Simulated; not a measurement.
We consider L1₂ (Cu3Au-type) Pt₃Co, described by r²SCAN (plane waves, PAW).

Numerical settings: plane-wave cutoff 560 eV, 14×14×14 k mesh, Fermi–Dirac smearing 0.05 eV, spin-polarised with parallel moments, scalar-relativistic PAW data made under PBE.

The cell has the measured lattice: a = 3.831 Å, b = 3.831 Å, c = 3.831 Å, α = 90.00°, β = 90.00°, γ = 90.00°.

**Question.** Estimate the magnetic moment (largest site, within a sphere) that the calculation returns.

**Answer.** 
- magnetic moment (largest site, within a sphere) = 2.25 μB

The run finds no gap.

Note: cell and atoms aren't relaxed at this level (pressure 8.1 GPa).

Moments are spin moments.

Spin–orbit coupling is not included.

Computed values are for the static lattice.

The result took about 2.8 core-minutes (a rough figure).
